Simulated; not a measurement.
# 1T (CdI2-type) MgCl₂

Method: r²SCAN (PAW).

Settings: plane-wave cutoff 500 eV, 12×12×8 k mesh (along the axes of the cell as run), Fermi–Dirac smearing 0.05 eV, scalar-relativistic PAW data made under PBE.

Cell (relaxed at this level):

Space group P-3m1 (No. 164); a = 3.641 Å, b = 3.641 Å, c = 6.083 Å, α = 90.00°, β = 90.00°, γ = 120.00°

| atom | site | symmetry | x | y | z |
|---|---|---|---|---|---|
| Mg | 1a | -3m. | 0.0000 | 0.0000 | 0.0000 |
| Cl | 2d | 3m. | 0.3333 | 0.6667 | 0.2245 |

```
Property                       Result
--------  ---------------------------
band gap  6.46 eV (on the SCF k mesh)
```

Note: the cell comes from a level without a dispersion term, which matters for the spacing of layers, chains or molecules; the cell has widely spaced layers and the level no dispersion term, so their spacing and the moduli can rest on weak binding.

Static lattice: no zero-point or thermal effects.

It cost very roughly 70 core-seconds of CPU time.

The program is a quantum-chemistry and plane-wave code.
